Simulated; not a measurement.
A structure of Zn(Ge,Sn)P2 alloy cell SnZn2GeP4 (chalcopyrite start) off equilibrium:

```yaml
crystal:
  lattice:
    - [5.61078, 0.00000, 0.00000]
    - [0.00000, 5.61275, 0.00000]
    - [0.00000, 0.00000, 11.15748]
  atoms:
    - { symbol: Zn, position: [0.00000, 0.00000, 0.00603] }
    - { symbol: Zn, position: [0.50000, 0.50000, 0.49514] }
    - { symbol: Zn, position: [0.00000, 0.50000, 0.25486] }
    - { symbol: Zn, position: [0.50000, 0.00000, 0.74397] }
    - { symbol: Ge, position: [0.00000, 0.00000, 0.49389] }
    - { symbol: Sn, position: [0.50000, 0.50000, 0.00471] }
    - { symbol: Ge, position: [0.50000, 0.00000, 0.25611] }
    - { symbol: Sn, position: [0.00000, 0.50000, 0.74529] }
    - { symbol: P, position: [0.25991, 0.23299, 0.61110] }
    - { symbol: P, position: [0.75991, 0.76701, 0.13890] }
    - { symbol: P, position: [0.75000, 0.22276, 0.87500] }
    - { symbol: P, position: [0.25000, 0.75346, 0.37500] }
    - { symbol: P, position: [0.24009, 0.23299, 0.13890] }
    - { symbol: P, position: [0.74009, 0.76701, 0.61110] }
    - { symbol: P, position: [0.75000, 0.24654, 0.37500] }
    - { symbol: P, position: [0.25000, 0.77724, 0.87500] }
```

Calculation: PBE (plane waves to 420 eV, PAW). Scalar-relativistic, without spin–orbit coupling. Its k-point mesh 4×4×2, Fermi–Dirac width 0.01 eV.

Problem. What forces act on the atoms (eV/Å, in the order given), and what is the pressure?

Solution. 
```tsv
atom	Fx	Fy	Fz
Zn1	0.000	0.000	0.093
Zn2	0.000	0.000	-0.091
Zn3	0.000	0.000	0.091
Zn4	0.000	0.000	-0.093
Ge5	0.000	0.000	-0.123
Sn6	0.000	0.000	0.213
Ge7	0.000	0.000	0.123
Sn8	0.000	0.000	-0.213
P9	-0.110	0.383	0.319
P10	-0.110	-0.383	-0.319
P11	0.000	0.365	0.000
P12	0.000	-0.190	0.000
P13	0.110	0.383	-0.319
P14	0.110	-0.383	0.319
P15	0.000	0.190	0.000
P16	0.000	-0.365	0.000
```

Pressure: -0.37 GPa.
